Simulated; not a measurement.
For SrWO4 (I4₁/a, No. 88; structure not from a measured cell), PBEsol (PAW) gives:

- equilibrium lattice constant a: 5.405 Å
- c axis length: 11.835 Å
- formation enthalpy: -2.713 eV/atom

### Question
What does r²SCAN-D4 (PAW) give for the same quantities?

### Answer

- lattice constant a: 5.424 Å (rises by 0.4 %)
- lattice parameter c: 11.894 Å (goes up by 0.5 %)
- formation enthalpy: -2.920 eV/atom (moves by -0.207 eV/atom)

Changes are worked out from the printed values. The r²SCAN-D4 runs warned that an interatomic distance lies near a switch in the dispersion term, which can move the relaxed cell.

Unless a cell is named, each level is at its own relaxed cell (PBEsol 14.41, r²SCAN-D4 14.58 Å³/atom).

Levels without +SOC leave out spin–orbit coupling, which shifts energies and cells of such heavy elements.

Caveats: the relaxation could not lower the start's symmetry, so the cell can be a saddle point above a distorted one (PBEsol, r²SCAN-D4). The program's density-functional and Hartree–Fock values are scalar-relativistic unless marked +SOC, with PAW data made under PBE.
